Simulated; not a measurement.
Start of a relaxation of polar orthorhombic HfO2 (0 1 0) on alpha cristobalite (0 0 1) (film strained to the substrate, started from cuts of the bulks and a machine-learned relaxation; slabs Si8O14 and Hf12O24, which can lie off the formulas), prepared with a machine-learned potential:

```yaml
crystal:
  lattice:
    - [5.08305, 0.00000, 0.04776]
    - [0.00000, 5.08305, -0.00474]
    - [-1.83148, 1.66470, 31.54063]
  atoms:
    - { symbol: Si, position: [0.24897, 0.16163, 0.15103] }
    - { symbol: Si, position: [0.91099, 0.78801, 0.04451] }
    - { symbol: Si, position: [0.73212, 0.26588, 0.09486] }
    - { symbol: Si, position: [0.35674, 0.64396, 0.20674] }
    - { symbol: O, position: [0.31519, 0.34944, 0.19016] }
    - { symbol: O, position: [0.43687, 0.23169, 0.11196] }
    - { symbol: O, position: [0.76576, 0.56726, 0.07661] }
    - { symbol: O, position: [0.94380, 0.20448, 0.13454] }
    - { symbol: O, position: [0.28798, 0.85529, 0.16741] }
    - { symbol: O, position: [0.77264, 0.06806, 0.05711] }
    - { symbol: Si, position: [0.30772, 0.07590, 0.37352] }
    - { symbol: Si, position: [0.87160, 0.71742, 0.26205] }
    - { symbol: Si, position: [0.79268, 0.19783, 0.31750] }
    - { symbol: Si, position: [0.48733, 0.55612, 0.42409] }
    - { symbol: O, position: [0.37848, 0.26071, 0.41296] }
    - { symbol: O, position: [0.50128, 0.13675, 0.33445] }
    - { symbol: O, position: [0.81472, 0.50533, 0.30062] }
    - { symbol: O, position: [0.00728, 0.13677, 0.35599] }
    - { symbol: O, position: [0.16930, 0.68356, 0.24613] }
    - { symbol: O, position: [0.32124, 0.76948, 0.39160] }
    - { symbol: O, position: [0.66369, 0.67809, 0.22205] }
    - { symbol: O, position: [0.84191, 0.01374, 0.27788] }
    - { symbol: Hf, position: [0.53856, 0.03604, 0.60781] }
    - { symbol: Hf, position: [0.03957, 0.57492, 0.60999] }
    - { symbol: Hf, position: [0.07831, 0.06690, 0.52981] }
    - { symbol: Hf, position: [0.60558, 0.61821, 0.52474] }
    - { symbol: O, position: [0.32348, 0.76966, 0.56455] }
    - { symbol: O, position: [0.83738, 0.87878, 0.57347] }
    - { symbol: O, position: [0.92761, 0.39890, 0.55166] }
    - { symbol: O, position: [0.44010, 0.24812, 0.55105] }
    - { symbol: O, position: [0.81567, 0.27014, 0.63780] }
    - { symbol: O, position: [0.31575, 0.31580, 0.63794] }
    - { symbol: O, position: [0.38247, 0.57895, 0.47348] }
    - { symbol: O, position: [0.85052, 0.86813, 0.49277] }
    - { symbol: Hf, position: [0.57384, 0.96667, 0.77203] }
    - { symbol: Hf, position: [0.07381, 0.52051, 0.77229] }
    - { symbol: Hf, position: [0.06483, 0.04708, 0.68645] }
    - { symbol: Hf, position: [0.56685, 0.49761, 0.68639] }
    - { symbol: O, position: [0.40943, 0.64629, 0.73655] }
    - { symbol: O, position: [0.91248, 0.86486, 0.73725] }
    - { symbol: O, position: [0.92772, 0.37850, 0.71450] }
    - { symbol: O, position: [0.42930, 0.14352, 0.71408] }
    - { symbol: O, position: [0.83916, 0.21882, 0.80163] }
    - { symbol: O, position: [0.33948, 0.24886, 0.80141] }
    - { symbol: O, position: [0.29844, 0.80444, 0.64779] }
    - { symbol: O, position: [0.79932, 0.77113, 0.65134] }
    - { symbol: Hf, position: [0.62711, 0.96340, 0.93229] }
    - { symbol: Hf, position: [0.12677, 0.42066, 0.93277] }
    - { symbol: Hf, position: [0.09568, 0.98814, 0.84859] }
    - { symbol: Hf, position: [0.59614, 0.44987, 0.84882] }
    - { symbol: O, position: [0.47020, 0.59111, 0.90343] }
    - { symbol: O, position: [0.96947, 0.81007, 0.90302] }
    - { symbol: O, position: [0.97499, 0.32581, 0.87536] }
    - { symbol: O, position: [0.47510, 0.09381, 0.87506] }
    - { symbol: O, position: [0.81685, 0.26113, 0.95712] }
    - { symbol: O, position: [0.31720, 0.10576, 0.95705] }
    - { symbol: O, position: [0.33631, 0.73938, 0.81451] }
    - { symbol: O, position: [0.83581, 0.71959, 0.81459] }
```

Computed with PBE (plane waves to 420 eV, PAW). No spin–orbit coupling; the runs are not spin-polarised. Its k-point mesh 5×5×1, Fermi–Dirac width 0.05 eV.

Held fixed: cell quantities a, b, gamma; free forces relaxed under 0.04 eV/Å.

Q: What does it relax into, and how much energy is released?

A: The energy falls by 3.469 eV, and the end has space group P1.

```yaml
crystal:
  lattice:
    - [5.08325, 0.00021, 0.01701]
    - [-0.00049, 5.08253, 0.07286]
    - [-2.01934, 2.14590, 31.22906]
  atoms:
    - { symbol: Si, position: [0.32691, 0.18691, 0.14745] }
    - { symbol: Si, position: [0.76684, 0.73203, 0.02650] }
    - { symbol: Si, position: [0.80169, 0.20406, 0.08818] }
    - { symbol: Si, position: [0.36523, 0.65799, 0.20666] }
    - { symbol: O, position: [0.26820, 0.42517, 0.17670] }
    - { symbol: O, position: [0.55079, 0.27873, 0.11431] }
    - { symbol: O, position: [0.86245, 0.46315, 0.05572] }
    - { symbol: O, position: [0.05692, 0.12232, 0.11976] }
    - { symbol: O, position: [0.42919, 0.92294, 0.17613] }
    - { symbol: O, position: [0.73040, 0.95154, 0.06073] }
    - { symbol: Si, position: [0.44012, 0.01717, 0.38392] }
    - { symbol: Si, position: [0.88565, 0.63202, 0.26581] }
    - { symbol: Si, position: [0.91142, 0.09651, 0.32499] }
    - { symbol: Si, position: [0.51363, 0.47768, 0.44282] }
    - { symbol: O, position: [0.38026, 0.21468, 0.42078] }
    - { symbol: O, position: [0.68321, 0.14440, 0.35743] }
    - { symbol: O, position: [0.96977, 0.37132, 0.29671] }
    - { symbol: O, position: [0.18215, 0.99612, 0.35086] }
    - { symbol: O, position: [0.13085, 0.72317, 0.23691] }
    - { symbol: O, position: [0.51185, 0.71960, 0.40382] }
    - { symbol: O, position: [0.63226, 0.56182, 0.23434] }
    - { symbol: O, position: [0.80883, 0.87564, 0.29290] }
    - { symbol: Hf, position: [0.43490, 0.20026, 0.59217] }
    - { symbol: Hf, position: [0.95161, 0.63710, 0.60563] }
    - { symbol: Hf, position: [0.96874, 0.31605, 0.50545] }
    - { symbol: Hf, position: [0.50108, 0.77005, 0.51981] }
    - { symbol: O, position: [0.25573, 0.06222, 0.53298] }
    - { symbol: O, position: [0.67500, 0.89628, 0.57709] }
    - { symbol: O, position: [0.72145, 0.43693, 0.54900] }
    - { symbol: O, position: [0.21545, 0.52192, 0.56093] }
    - { symbol: O, position: [0.75035, 0.30405, 0.63505] }
    - { symbol: O, position: [0.25012, 0.40867, 0.64513] }
    - { symbol: O, position: [0.25774, 0.55418, 0.47430] }
    - { symbol: O, position: [0.77014, 0.99312, 0.49151] }
    - { symbol: Hf, position: [0.57743, 0.95395, 0.77122] }
    - { symbol: Hf, position: [0.06979, 0.50893, 0.77310] }
    - { symbol: Hf, position: [0.03929, 0.07004, 0.68143] }
    - { symbol: Hf, position: [0.55839, 0.49630, 0.68761] }
    - { symbol: O, position: [0.41342, 0.62107, 0.73995] }
    - { symbol: O, position: [0.92771, 0.86018, 0.74051] }
    - { symbol: O, position: [0.90669, 0.35632, 0.71808] }
    - { symbol: O, position: [0.41650, 0.11675, 0.71276] }
    - { symbol: O, position: [0.83516, 0.20063, 0.80451] }
    - { symbol: O, position: [0.33740, 0.22281, 0.80326] }
    - { symbol: O, position: [0.20714, 0.93310, 0.62482] }
    - { symbol: O, position: [0.78813, 0.78070, 0.66038] }
    - { symbol: Hf, position: [0.65378, 0.92382, 0.93687] }
    - { symbol: Hf, position: [0.15337, 0.38251, 0.93305] }
    - { symbol: Hf, position: [0.10625, 0.95883, 0.85002] }
    - { symbol: Hf, position: [0.60035, 0.41891, 0.84983] }
    - { symbol: O, position: [0.50507, 0.55478, 0.90761] }
    - { symbol: O, position: [0.00713, 0.77500, 0.90887] }
    - { symbol: O, position: [0.99370, 0.29588, 0.87715] }
    - { symbol: O, position: [0.48765, 0.06151, 0.87868] }
    - { symbol: O, position: [0.86273, 0.21028, 0.96251] }
    - { symbol: O, position: [0.36242, 0.07734, 0.96421] }
    - { symbol: O, position: [0.34570, 0.71671, 0.81670] }
    - { symbol: O, position: [0.84348, 0.69678, 0.81758] }
```
